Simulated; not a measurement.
Base system: PdP2 (space group C2/c, No. 15; a = 6.7779 Å, b = 5.8458 Å, c = 5.8554 Å, α = γ = 90.00°, β = 122.01°; a cell from a computed database, its experimental status unchecked).

Calculations: Kohn–Sham DFT with the PBEsol functional, run with PAW and 420 eV plane waves, without spin-orbit coupling.

For the base:

The pressure comes out as 0.00 GPa.

Now apply this change: the cell is scaled by 0.9859 in all directions, atoms relaxed at fixed cell.

Question: How does this affect the pressure and energy relative to the base?

Answer: The pressure (mean of the normal stresses, compression positive) goes from zero to 6.69 GPa; the energy increases by 14 meV/atom.

The cells carry an imposed strain or load. No phonon test of stability was made.
